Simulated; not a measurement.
Terminations of the (0001) surface of hcp Re, measured from the surface 'clean 1x1'. Atoms come from or go to: Cr: bcc Cr, antiferromagnetic, Cu: fcc Cu, Mg: hcp Mg, Mo: bcc Mo, Nb: bcc Nb, Re: hcp Re, Ru: hcp Ru, Sc: hcp Sc, V: bcc V, Zn: hcp Zn. ΔE is the energy of forming the row's surface from that one (negative: more stable at these reservoirs); the vacuum level's shift is aligned on the shared bottom. No zero-point or thermal terms. These are constructed structures in small cells; real faces may alloy, dewet or reconstruct in larger ones, and not all known structures of the face are among them. Slabs of about 11 Å with all that they carry, Fermi-Dirac smearing of 0.1 eV. Bottom of the slabs: a bare face, its two planes held. Relaxed from the named starts with such symmetry as they have, on meshes of like density; energies extrapolated to zero smearing; no spin-orbit coupling, no U. Spin-polarised runs, if any, are marked in brackets, and their order is one that fits the cell; the others ran without spin. A dash marks a value that is undefined for that row (no clear gap, or no work function of a gapped slab) or was not read reliably on its mesh.

Level of theory: PBE (plane waves to 420 eV, PAW).

```tsv
surface	atoms added per 1x1	ΔE per 1x1 (eV)	shift of the vacuum level (eV)	work function (eV)
a pseudomorphic layer of V in the host's stacking [spin, 1.2 μB a cell]	+1 V	0.29	-0.48	4.41
a pseudomorphic layer of Sc in the host's stacking	+1 Sc	___	-0.77	4.13
a layer of Ru in place of the second plane	-1 Re, +1 Ru	-0.02	0.19	5.11
a pseudomorphic layer of Cu in the host's stacking	+1 Cu	-0.14	-0.40	4.49
a pseudomorphic layer of Mg in the host's stacking	+1 Mg	-0.36	-0.80	4.09
a layer of Mo in place of the second plane	+1 Mo, -1 Re	0.52	0.07	4.95
a layer of Nb in place of the second plane	+1 Nb, -1 Re	0.52	0.18	5.07
a layer of Cr in place of the second plane [spin start, no net moment]	+1 Cr, -1 Re	0.59	0.00	4.89
clean 1x1	none	0.00	0.00	4.90
one row in 3 of the top plane missing	-0.333 Re	___	-0.56	4.34
a pseudomorphic layer of Ru in the host's stacking	+1 Ru	___	-0.43	4.44
a layer of Zn in place of the second plane	-1 Re, +1 Zn	0.53	0.68	5.57
```

**Question.** What belongs in the gaps?

**Answer.** 
- a pseudomorphic layer of Sc in the host's stacking, ΔE per 1x1 (eV): 0.19
- one row in 3 of the top plane missing, ΔE per 1x1 (eV): 0.57
- a pseudomorphic layer of Ru in the host's stacking, ΔE per 1x1 (eV): -0.31
